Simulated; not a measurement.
**Response to strain in NaI**

The reference is NaI in the rock salt structure (space group Fm-3m, No. 225; a = 6.529 Å). Axes: x, y, z lie along the cube axes.

Strains are applied to the cell and any free atomic positions relax; under biaxial strain the out-of-plane vector relaxes too.

The values are results of DFT with PBE, PAW potentials and a 420 eV plane-wave cutoff, spin-orbit coupling left out, not measurements.

Candidates:
(a) uniaxial strain ε_xx = −0.92 %
(b) biaxial strain −1.24 %, plane normal [001], relaxed out of plane
(c) biaxial strain −2.79 %, plane normal [110], relaxed out of plane
(d) isotropic strain −3.64 %
(e) isotropic strain +3.13 %

Notes on the quantities. energy relative to the base: free energy F.

**Question.** Order them by energy relative to the base, lowest first.

**Answer.** (a) uniaxial strain ε_xx = −0.92 % (+0.3 meV/atom), (b) biaxial strain −1.24 %, plane normal [001], relaxed out of plane (+1.2 meV/atom), (c) biaxial strain −2.79 %, plane normal [110], relaxed out of plane (+5.1 meV/atom), (e) isotropic strain +3.13 % (+13 meV/atom), (d) isotropic strain −3.64 % (+23 meV/atom)

Whether these cells are dynamically stable was not tested.
